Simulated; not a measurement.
Start of a relaxation of Cd(Te,O) alloy cell Cd4OTe3 (zinc blende start), prepared with a machine-learned potential:

```xyz
16
Lattice="0.1117 6.1678 6.1692 6.1678 0.1117 6.1692 6.2795 6.2795 0.0000" Properties=species:S:1:pos:R:3 pbc="T T T"
Cd    -0.3129    -0.3129     0.2536
Cd     3.4526     3.4526     0.2537
Cd     3.0839     0.0559     3.1649
Cd     6.2237     3.1956     2.5774
Cd     0.0559     3.0839     3.1649
Cd     3.1956     6.2237     2.5774
Cd     2.8269     2.8269     6.4229
Cd     6.5924     6.5924     6.4229
Te     1.5699     1.5699     1.3303
O      4.7096     4.7096     1.7173
Te     4.7894     1.7613     4.6052
Te     7.6580     4.6299     4.6052
Te     1.7613     4.7894     4.6052
Te     4.6299     7.6580     4.6052
Te     4.7096     4.7096     7.4995
O      7.8494     7.8494     7.8865
```

Method: PBE (plane waves to 420 eV, PAW). Scalar-relativistic, without spin–orbit coupling. Its k-point mesh 4×4×4, Fermi–Dirac width 0.01 eV.

Held fixed: nothing of the cell; free forces relaxed under 0.03 eV/Å.

### Question
What does it relax into, and how much energy is released?

### Answer
The energy falls by 0.460 eV, and the end has space group Amm2, which the start had and the run cannot lower.

```xyz
16
Lattice="0.0698 6.2378 6.2577 6.2378 0.0698 6.2577 6.3076 6.3076 0.0000" Properties=species:S:1:pos:R:3 pbc="T T T"
Cd    -0.2745    -0.2745     0.2434
Cd     3.4284     3.4284     0.2434
Cd     3.1189     0.0349     3.1848
Cd     6.2727     3.1887     2.6938
Cd     0.0349     3.1189     3.1848
Cd     3.1887     6.2727     2.6938
Cd     2.8793     2.8793     6.5011
Cd     6.5822     6.5822     6.5011
Te     1.5769     1.5769     1.4575
O      4.7307     4.7307     1.5416
Te     4.7502     1.6663     4.7043
Te     7.7952     4.7112     4.7043
Te     1.6663     4.7502     4.7043
Te     4.7112     7.7952     4.7043
Te     4.7307     4.7307     7.7152
O      7.8846     7.8846     7.7993
```
